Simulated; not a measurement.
Input and output of a self-consistent single point for a (110) slab of Tc (cut from a parent of space group no. 194; 10 atoms in the cell).

Level of theory: PBE, PAW files (plane waves).

```xyz
10
Lattice="4.3510 0.0000 0.0000 0.0000 4.6925 0.0000 0.0000 0.0000 21.4732" Properties=species:S:1:pos:R:3 pbc="T T T"
Tc     3.2632     2.7373     8.0000
Tc     1.0877     4.3015     8.0000
Tc     3.2632     0.3910     9.3683
Tc     1.0877     1.9552     9.3683
Tc     3.2632     2.7373    10.7366
Tc     1.0877     4.3015    10.7366
Tc     3.2632     0.3910    12.1049
Tc     1.0877     1.9552    12.1049
Tc     3.2632     2.7373    13.4732
Tc     1.0877     4.3015    13.4732
```

Reference input (self-consistent single point, DFT, PBE, plane waves, PAW files): basis.ecutwfc = 500 eV; kpoints.mp_grid.grid = 5 5 1; hamiltonian.xc = pbe; hamiltonian.pseudopotentials = {kind: paw} (the program's default PAW files); scf.occupations.method = cold; scf.occupations.width = 0.2 eV; efield.axis = 3; efield.dipole_correction = true. This run's input differs from it in these lines:

Input:
```diff
@@ -20,3 +20,3 @@
   mp_grid:
-    grid: [5, 5, 1]
+    grid: [6, 6, 1]
 hamiltonian:
@@ -32,3 +32,3 @@
     method: cold
-    width: 0.2
+    width: 0.03
 output:
```

Log, with long lists cut:

```
SCF iter   1: F=—  HF=-53982.677762 eV  |F-HF|=—  |Δ(HF+E_count)|=         —  Δρ=5.47e-2  dr2=1.17e2  ethr=3.10e-3  p=0.000 e·Å  D=8.11e-14 V/Å  ΔV_dip=-0.00 eV  dr2_dipole=2.74e-9  V_vac-E_F(+/−)=8.46/8.46 eV  ⟨swp⟩=9.9  Hψ=7206  notcnv=0
all-band conjugate gradients solve this SCF's bands
efield: sawtooth ramp at fractional position 0.9500 (placed from the atoms, in the widest stretch of the axis that holds none …
   [... lines left out ...]
SCF iter  10: F=—  HF=-53972.909412 eV  |F-HF|=—  |Δ(HF+E_count)|=   7.10e-7  S|Δr|=    0.00e0  Δρ=4.83e-6  dr2=1.38e-7  ethr=1.53e-9  p=0.000 e·Å  D=6.82e-8 V/Å  ΔV_dip=-0.00 eV  dr2_dipole=1.23e-12  V_vac-E_F(+/−)=4.29/4.29 eV  ⟨swp⟩=2.4  Hψ=1846  [...]
SCF iter  11: F=-53972.909412 eV  HF=-53972.909412 eV  |F-HF|=7.59e-9  |Δ(HF+E_count)|=   1.10e-7  S|Δr|=    0.00e0  Δρ=1.07e-6  dr2=6.77e-9  ethr=6.67e-11  p=0.000 e·Å  D=5.15e-8 V/Å  ΔV_dip=-0.00 eV  dr2_dipole=2.61e-14  V_vac-E_F(+/−)=4.29/4.29 [...]
SCF 1 converged in 11 iterations: F = -53972.909412 eV  dr2 = 6.77e-9
Stability not checked (fill_not_monotonic)
Free energy (F): -53972.909412 eV
Internal energy: -53972.910045 eV  (E = F + TS)
E sigma→0 (E₀):  -53972.909623 eV
Entropy (-TS):   0.000632 eV (0.063 meV/atom)
Fermi energy:    4.555671 eV
Dipole field:    D = 0.000000 V/Å  (p = 0.000000 e·Å, saw-weighted, corrected)
Work function:   Φ+ = 4.2870 eV   Φ− = 4.2870 eV
Levels:          The Fermi level and band energies are counted from a zero that moves with the ramp; work functions are not
--- Forces (eV/Å), atoms counted from 1 ---
   [... lines left out ...]
  atom   4  Tc     0.00000000     0.61204228    -0.64045724
  atom   5  Tc     0.00000000    -0.06391809    -0.00000144
  atom   6  Tc     0.00000000     0.06391809    -0.00000144
  atom   7  Tc     0.00000000    -0.61204321     0.64045712
  atom   8  Tc     0.00000000     0.61204321     0.64045712
  atom   9  Tc     0.00000000     0.69434363    -0.82165533
  atom  10  Tc     0.00000000    -0.69434363    -0.82165533
```

The run converged in 11 iterations. Against the reference run the free energy goes down by 5.4 meV/atom and the largest force goes from 1.135 to 1.076 eV/Å.

The starting cell comes from a database of computed structures (which also holds hypothetical and non-ambient phases and stackings), without a prior relaxation at this level. The slab is cut from that crystal, and its faces are unrelaxed. Its lattice was rescaled in the plane by a random factor within 2.5 % of one. Spin polarisation is off. Forces in this geometry exceed 1 eV/Å.

Cost on one core of a shared machine: roughly 60 s.
